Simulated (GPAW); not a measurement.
A self-consistent single point of CsCaBr3 (Pm-3m, 5 atoms in the cell) with GPAW.

Level of theory: PBEsol, GPAW PAW datasets PBEsol (made by gpaw-setup) (plane waves; GPAW).

The change in words: lattice scaled by 0.98. Reference geometry:
```
CsCaBr3
1.0
    5.58365     0.00000     0.00000
    0.00000     5.58365     0.00000
    0.00000     0.00000     5.58365
Cs Ca Br
1 1 3
Cartesian
  0.00000   0.00000   0.00000
  2.79182   2.79182   2.79182
  2.79182   0.00000   2.79182
  0.00000   2.79182   2.79182
  2.79182   2.79182   0.00000
```

Reference input (self-consistent single point, DFT PBEsol, plane waves, GPAW PAW datasets PBEsol (made by gpaw-setup)): mode = pw; ecut = 600 eV; xc = PBEsol; kpts = 3 3 3; mesh shift (steps) = 0 0 0; occupations.name = fermi-dirac; occupations.width = 0 eV; nbands = -4; convergence.bands = -2; symmetry.symmorphic = false; symmetry.tolerance = 0.0005; maxiter = 150. This run's input differs from it in these lines:

```diff
@@ -5,5 +5,5 @@
 atoms = Atoms(['Cs', 'Ca', 'Br', 'Br', 'Br'],
-              cell=[[5.583650, 0.000000, 0.000000],
-                    [0.000000, 5.583650, 0.000000],
-                    [0.000000, 0.000000, 5.583650]],
+              cell=[[5.471977, 0.000000, 0.000000],
+                    [0.000000, 5.471977, 0.000000],
+                    [0.000000, 0.000000, 5.471977]],
               scaled_positions=[[0.000000, 0.000000, 0.000000],
```

The program printed (abridged):

```
     iter     time        total  log10-change:
                         energy   eigst   dens
iter:   1 --:--:--   -18.409117   +0.36
iter:   2 --:--:--   -18.547546   -0.23  -1.35
iter:   3 --:--:--   -18.488371   -0.59  -1.41
iter:   4 --:--:--   -18.403340   -0.75  -1.51
iter:   5 --:--:--   -18.406668   -1.03  -1.83
iter:   6 --:--:--   -18.404492c  -1.24  -2.09
iter:   7 --:--:--   -18.401973c  -1.16  -2.44
iter:   8 --:--:--   -18.400918c  -1.10  -2.63
iter:   9 --:--:--   -18.401055c  -1.29  -3.26
iter:  10 --:--:--   -18.400927c  -1.17  -2.99
iter:  11 --:--:--   -18.400954c  -1.11  -3.22
   [... lines left out ...]
iter:  14 --:--:--   -18.400923c  -1.73  -3.56
iter:  15 --:--:--   -18.400922c  -1.71  -3.95
iter:  16 --:--:--   -18.400922c  -1.74  -4.51c
iter:  17 --:--:--   -18.400922c  -1.63  -4.57c
iter:  18 --:--:--   -18.400922c  -1.91  -4.52c
iter:  19 --:--:--   -18.400922c  -2.04  -4.70c
iter:  20 --:--:--   -18.400922c  -1.98  -4.69c
   [... 33 lines left out ...]
iter:  54 --:--:--   -18.400922c  -6.74  -8.84c
iter:  55 --:--:--   -18.400922c  -6.99  -9.13c
iter:  56 --:--:--   -18.400922c  -7.09  -9.18c
iter:  57 --:--:--   -18.400922c  -7.23  -9.36c
iter:  58 --:--:--   -18.400922c  -7.44c -9.26c
Converged after 58 iterations.

Dipole moment: (-0.000000, -0.000000, -0.000000) |e|*Ang

Energy contributions relative to reference atoms: (reference = -442768.691723)

Kinetic:        +34.078771
Potential:      -29.710365
External:        +0.000000
XC:             -22.042906
Entropy (-ST):   +0.000000
Local:           -0.726422
SIC:             +0.000000
--------------------------
Free energy:    -18.400922
Extrapolated:   -18.400922

Showing only first 2 kpts
 Kpt  Band  Eigenvalues  Occupancy
  0    18      1.76633    2.00000
  0    19      1.76633    2.00000
  0    20      6.54464    0.00000
  0    21      6.54464    0.00000

  1    18      1.57423    2.00000
  1    19      1.57423    2.00000
  1    20      6.72864    0.00000
  1    21      7.59419    0.00000

Fermi level: 4.16912

Gap: 4.751 eV
Transition (v -> c):
   [... lines left out ...]
Direct gap: 4.778 eV
   [... lines left out ...]
Energy (eV): -18.400922

Forces in eV/Ang:
  0 Cs   -0.00000   -0.00000    0.00000
  1 Ca    0.00000    0.00000    0.00000
  2 Br    0.00000    0.00000   -0.00000
  3 Br    0.00000   -0.00000   -0.00000
  4 Br   -0.00000   -0.00000    0.00000

Stress tensor:
    -0.016753     0.000000     0.000000
     0.000000    -0.016753     0.000000
     0.000000     0.000000    -0.016753
Stress (GPa, Voigt): [-2.6842 -2.6842 -2.6842  0.      0.      0.    ]
```

The run converged in 58 iterations. GPAW prints stress with tension positive. Against the reference run the free energy rises by 22.2 meV/atom, the pressure goes from 0.86 to 2.68 GPa and the gap on the mesh goes from 4.666 to 4.751 eV.

The starting cell comes from a database of computed structures (which also holds hypothetical and non-ambient phases and stackings), without a prior relaxation at this level. Its lattice was rescaled by a random factor within 2.5 % of one. For this run, on top of that: lattice scaled by 0.98.

Cost on one core of a shared machine: roughly 40 s.
